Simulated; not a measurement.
The parent structure is HfN in the rock salt structure (space group Fm-3m, No. 225; relaxed with 0.1 eV smearing).

```
HfN
1.0
    0.00000     2.27415     2.27415
    2.27415     0.00000     2.27415
    2.27415     2.27415     0.00000
N Hf
1 1
Direct
  0.00000   0.00000   0.00000
  0.50000   0.50000   0.50000
```

Cartesian axes are those of the cell as printed.

Level of theory: PBE, spin-orbit coupling left out, earlier PAW set.

Strains are applied to the cell and any free atomic positions relax; under stress the whole cell relaxes.

One change was made to it. Results:

```json
[
 {"quantity": "energy relative to the base (free energy F)", "base": "0 meV/atom", "after": "+0.6 meV/atom"},
 {"quantity": "shortest interatomic distance", "base": "4.298 bohr", "after": "4.294 bohr"}
]
```

Task: Which of these changes matches the shifts?
(A) uniaxial stress, 3 GPa tension along x
(B) isotropic strain +0.90 %
(C) tensor shear ε_yz = +3.47 %

Result: A, uniaxial stress, 3 GPa tension along x. For comparison, the energy relative to the base in the other runs: isotropic strain +0.90 % gives +6.8 meV/atom; tensor shear ε_yz = +3.47 % gives +21 meV/atom.

Beyond what the load breaks, stability against distortions was not tested. All final runs are without spin polarisation. An odd electron count without spin: HfN.
